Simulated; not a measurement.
F on the 1x1 (110) surface of IrAl (cut with top plane Al + Ir), one in a 1x1 cell, started at the site 'hollow Al-Al-Ir'

Host crystal: IrAl, a metal or without a clear band gap (PBE).

All values below come from PBE (plane waves to 420 eV, PAW).

Slab: 9 atoms, 6.6 Å thick at the start under the adsorbate (thin: gaps and levels are the slab's own); k 10x8x1, smearing 0.1 eV, dipole-corrected; 4 atoms held, the rest relaxed; symmetry of the start imposed; no spin, no spin-orbit, no U, no dispersion correction. At the end it is bonded to 2 Al. In PBE it is, or lies within 0.03 eV of, the lowest of the starts that converged.

The adsorption energy against ½ F2(g) is -3.20 eV. The work function of the top face is 5.31 eV. The change of the work function is 0.27 eV. The change of the step from the bottom to the top vacuum level, against the clean slab is 0.27 eV, the energy released by relaxation is 0.66 eV and the height of the binding atom over the mean of the host atoms within 0.3 Å of the top one is 1.258 Å. The nearest host atoms of the binding atom are two Al at 2.02 Å and one Ir at 2.45 Å. The largest move of a host atom comes out as 0.21 Å and the caution is the clean host was not checked against rearrangement in a larger or rattled cell. The cost comes out as roughly 4 core-minutes.

A negative adsorption energy means that the adsorbate is more stable on the surface than in its reference.
